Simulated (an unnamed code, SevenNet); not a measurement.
# InBi (P4/nmm, No. 129; start mp-23313): properties by level of theory

| level (code) | lattice parameter a (Å) | lattice parameter c (Å) |
|---|---|---|
| SevenNet-0 (SevenNet) | 4.664 | … |
| SevenNet-l3i5 (SevenNet) | 4.956 | … |
| PBE (unnamed code) | … | … |

Problem. Fill in the missing entries.

Solution. 
- SevenNet-0 (SevenNet), lattice parameter c (Å): 5.712
- SevenNet-l3i5 (SevenNet), lattice parameter c (Å): 5.116
- PBE (unnamed code), lattice parameter a (Å): 4.971
- PBE (unnamed code), lattice parameter c (Å): 5.066

Caveats: the relaxation could not lower the start's symmetry, so the cell can be a saddle point above a distorted one (SevenNet-0, SevenNet-l3i5, PBE). The unnamed code's density-functional and Hartree–Fock values are scalar-relativistic unless marked +SOC, with PAW data made under PBE.

Computed values are for the static lattice.

A start named mp-… is a Materials Project structure, which can be a computed phase never made.
